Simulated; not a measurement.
# InP, response to strain

The parent structure is InP in the zinc blende structure (space group F-43m, No. 216; a = 5.8784 Å). Axes: x, y, z lie along the cube axes.

Strains are applied to the cell and any free atomic positions relax; under biaxial strain the out-of-plane vector relaxes too.

Computed with PBEsol (PAW, no SOC).

Notes on the quantities. pressure: mean of the normal stresses, compression positive.

```json
[
 {"variant": "base", "out-of-plane strain": "–", "pressure": "0.0 kbar"},
 {"variant": "biaxial strain −2.50 %, plane normal [111], relaxed out of plane", "out-of-plane strain": "+1.59 %", "pressure": "24.8 kbar"},
 {"variant": "biaxial strain −2.08 %, plane normal [111], relaxed out of plane", "out-of-plane strain": "(withheld)", "pressure": "(withheld)"},
 {"variant": "biaxial strain −1.67 %, plane normal [111], relaxed out of plane", "out-of-plane strain": "+1.04 %", "pressure": "16.3 kbar"},
 {"variant": "biaxial strain −1.25 %, plane normal [111], relaxed out of plane", "out-of-plane strain": "+0.77 %", "pressure": "12.0 kbar"},
 {"variant": "biaxial strain −0.83 %, plane normal [111], relaxed out of plane", "out-of-plane strain": "+0.51 %", "pressure": "7.9 kbar"},
 {"variant": "biaxial strain −0.42 %, plane normal [111], relaxed out of plane", "out-of-plane strain": "+0.26 %", "pressure": "3.9 kbar"},
 {"variant": "biaxial strain +0.42 %, plane normal [111], relaxed out of plane", "out-of-plane strain": "-0.25 %", "pressure": "-3.9 kbar"},
 {"variant": "biaxial strain +0.83 %, plane normal [111], relaxed out of plane", "out-of-plane strain": "-0.50 %", "pressure": "-7.5 kbar"},
 {"variant": "biaxial strain +1.25 %, plane normal [111], relaxed out of plane", "out-of-plane strain": "-0.75 %", "pressure": "-11.2 kbar"}
]
```

Complete the table.


- biaxial strain −2.08 %, plane normal [111], relaxed out of plane, out-of-plane strain: +1.32 %
- biaxial strain −2.08 %, plane normal [111], relaxed out of plane, pressure: 20.4 kbar

No phonon test of stability was made.
